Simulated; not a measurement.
# Na: thickness series

Consider Na in the bcc (W type) structure (space group Im-3m, No. 229).

```xyz
1
Lattice="-2.1116 2.1116 2.1116 2.1116 -2.1116 2.1116 2.1116 2.1116 -2.1116" Properties=species:S:1:pos:R:3 pbc="T T T"
Na     0.0000     0.0000     0.0000
```

Cartesian axes are those of the cell as printed.

Free-standing slabs (1 atom(s) a layer) normal to [110] with 15 Å of vacuum; in-plane cell held at bulk.

All numbers come from r2SCAN/PAW, no spin-orbit coupling.

Notes on the quantities. layer's space group: with vacuum; excess energy per area of both faces: slab less bulk energy over the cell's area: twice a surface energy; uncertain by up to 0.09 J/m².

```json
[
 {"change": "base", "layer's space group": "–", "excess energy per area of both faces": "–", "thickness between the outermost nuclei": "–", "shortest interatomic distance": "365.7 pm"},
 {"change": "1 layer", "layer's space group": "Cmmm (No. 65)", "excess energy per area of both faces": "–", "thickness between the outermost nuclei": "–", "shortest interatomic distance": "365.7 pm"},
 {"change": "2 layers", "layer's space group": "Cmme (No. 67)", "excess energy per area of both faces": "0.47 J/m²", "thickness between the outermost nuclei": "2.94 Å", "shortest interatomic distance": "362.1 pm"},
 {"change": "3 layers", "layer's space group": "Cmmm (No. 65)", "excess energy per area of both faces": "0.48 J/m²", "thickness between the outermost nuclei": "5.85 Å", "shortest interatomic distance": "360.9 pm"},
 {"change": "4 layers", "layer's space group": "Cmme (No. 67)", "excess energy per area of both faces": "0.47 J/m²", "thickness between the outermost nuclei": "8.81 Å", "shortest interatomic distance": "360.9 pm"},
 {"change": "5 layers", "layer's space group": "Cmmm (No. 65)", "excess energy per area of both faces": "0.5 J/m²", "thickness between the outermost nuclei": "11.76 Å", "shortest interatomic distance": "360.3 pm"},
 {"change": "6 layers", "layer's space group": "Cmme (No. 67)", "excess energy per area of both faces": "0.5 J/m²", "thickness between the outermost nuclei": "14.65 Å", "shortest interatomic distance": "358.2 pm"},
 {"change": "7 layers", "layer's space group": "Cmmm (No. 65)", "excess energy per area of both faces": "0.5 J/m²", "thickness between the outermost nuclei": "17.65 Å", "shortest interatomic distance": "358.7 pm"}
]
```

The excess energy carries the mismatch between the slab's and the bulk's meshes. Stability against distortions was not tested.
